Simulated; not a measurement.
# SnTe: pressure series

The parent structure is SnTe in the rock salt structure (space group Fm-3m, No. 225; a = 6.370 Å).

Cell and atoms are relaxed at each pressure.

Computed with an electronic-structure code, r2SCAN, PAW, cutoff 500 eV, scalar-relativistic without spin-orbit coupling.

| case | band gap | shortest interatomic distance |
|---|---|---|
| base | 0.13 eV | 3.185 Å |
| pressure −2 GPa | 0.28 eV | 3.239 Å |
| pressure −1 GPa | 0.20 eV | 3.211 Å |
| pressure 0.9 GPa | 0.07 eV | ? |
| pressure 2.1 GPa | zero | 3.139 Å |
| pressure 9 GPa | zero | 3.032 Å |
| pressure 15 GPa | zero | 2.966 Å |
| pressure 22.5 GPa | zero | 2.900 Å |
| pressure 30 GPa | zero | 2.850 Å |

Fill in the withheld entries from the trend.


- pressure 0.9 GPa, shortest interatomic distance: 3.164 Å

Rock-salt SnTe is known to have an inverted band gap at L, for which spin-orbit coupling matters. Without it, as here, both the size of the gap and its trend with pressure can be wrong, so the closing of the gap shouldn't be taken as the real crystal's behaviour. Load acts through the strain it causes; cell and atoms are relaxed under it. Stability against distortions was not tested. No other phases were tried under pressure. The final runs are not spin-polarised. The zero or small gap of SnTe can change with the level of theory.
